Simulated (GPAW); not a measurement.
A self-consistent single point of HgI₂ (Cmc2_1, 6 atoms in the cell) with GPAW.

Method of the run: LDA (Perdew-Wang 92), GPAW PAW datasets LDA (gpaw-data 1.0.1) (plane waves; GPAW).

```
CELL_PARAMETERS angstrom
      2.46657    -3.70211     0.00000
      2.46657     3.70211     0.00000
      0.00000     0.00000    13.90428
ATOMIC_POSITIONS crystal
  Hg 0.65651 0.34349 0.00125
  Hg 0.34349 0.65651 0.50125
  I  0.60265 0.39735 0.63110
  I  0.39735 0.60265 0.13110
  I  0.08497 0.91503 0.37094
  I  0.91503 0.08497 0.87094
```

Reference input (self-consistent single point, DFT PBEsol, plane waves, GPAW PAW datasets PBEsol (made by gpaw-setup)): mode = pw; ecut = 550 eV; xc = PBEsol; kpts = 4 4 1; mesh shift (steps) = 0 0 0; occupations.name = fixed-uniform; nbands = -4; convergence.forces = 0.001 eV/Å; convergence.bands = -2; symmetry.symmorphic = false; symmetry.tolerance = 0.0005; maxiter = 150. This run's input differs from it in these lines:

```diff
@@ -17,3 +17,3 @@
 calc = GPAW(mode=PW(550),
-            xc='PBEsol',
+            xc='LDA',
             kpts={'size': (4, 4, 1), 'gamma': True},
```

Its files differ too (potentials: GPAW PAW datasets LDA (gpaw-data 1.0.1)).

Output (repeated stretches shortened):

```
     iter     time        total  log10-change:
                         energy   eigst   dens  force
iter:   1 --:--:--   -13.394764   -0.24
iter:   2 --:--:--   -13.222060   -1.08  -1.33
iter:   3 --:--:--   -12.748894   -0.98  -1.36
iter:   4 --:--:--   -12.984478   -1.41  -1.63
iter:   5 --:--:--   -12.704579   -1.86  -1.73
iter:   6 --:--:--   -12.739133   -2.55  -2.23
iter:   7 --:--:--   -12.716039   -2.93  -2.23
iter:   8 --:--:--   -12.699546   -2.56  -2.35
iter:   9 --:--:--   -12.698216c  -3.67  -2.73
iter:  10 --:--:--   -12.697441c  -4.10  -2.74
iter:  11 --:--:--   -12.695441c  -4.20  -2.80
iter:  12 --:--:--   -12.695300c  -4.20  -2.98
iter:  13 --:--:--   -12.695423c  -5.12  -3.21
iter:  14 --:--:--   -12.695474c  -5.51  -3.22
iter:  15 --:--:--   -12.695172c  -4.50  -3.24
iter:  16 --:--:--   -12.695147c  -5.83  -3.73
iter:  17 --:--:--   -12.695142c  -6.34  -3.92
iter:  18 --:--:--   -12.695127c  -6.51  -3.98
iter:  19 --:--:--   -12.695127c  -7.27  -4.15c
iter:  20 --:--:--   -12.695127c  -7.69c -4.24c
iter:  21 --:--:--   -12.695126c  -8.02c -4.32c -3.13c
Converged after 21 iterations.

Dipole moment: (-0.000000, -0.000000, -1.405700) |e|*Ang

Energy contributions relative to reference atoms: (reference = -1839263.863074)

Kinetic:        +52.624439
Potential:      -44.133167
External:        +0.000000
XC:             -16.649956
Entropy (-ST):   +0.000000
Local:           -4.536442
SIC:             +0.000000
--------------------------
Free energy:    -12.695126
Extrapolated:   -12.695126

Showing only first 2 kpts
 Kpt  Band  Eigenvalues  Occupancy
  0    30      1.16766    2.00000
  0    31      1.18085    2.00000
  0    32      3.34335    0.00000
  0    33      4.40170    0.00000

  1    30      1.04998    2.00000
  1    31      1.16760    2.00000
  1    32      3.90453    0.00000
  1    33      4.09094    0.00000

Fermi level: 2.25840

Gap: 2.155 eV
Transition (v -> c):
   [... lines left out ...]
Direct gap: 2.162 eV
   [... lines left out ...]
  0 Hg    0.00000    0.00171    0.00066
  1 Hg    0.00000   -0.00171    0.00066
  2 I     0.00000   -0.02997   -0.08363
  3 I     0.00000    0.02997   -0.08363
  4 I     0.00000    0.01092    0.08432
  5 I     0.00000   -0.01092    0.08432

Stress tensor:
     0.008028     0.000000     0.000000
     0.000000     0.007979    -0.000000
     0.000000    -0.000000     0.008740
Stress (GPa, Voigt): [ 1.2862  1.2783  1.4003 -0.      0.      0.    ]
```

The run converged in 21 iterations. GPAW prints stress with tension positive. Against the reference run the pressure goes from -0.10 to -1.32 GPa, the largest force goes from 0.130 to 0.089 eV/Å and the gap on the mesh goes from 2.242 to 2.155 eV.

The starting cell comes from a database of computed structures (which also holds hypothetical and non-ambient phases and stackings), without a prior relaxation at this level. Its lattice was rescaled by a random factor within 2.5 % of one. Spin-orbit coupling is off.

Cost on one core of a shared machine: roughly 30 s.
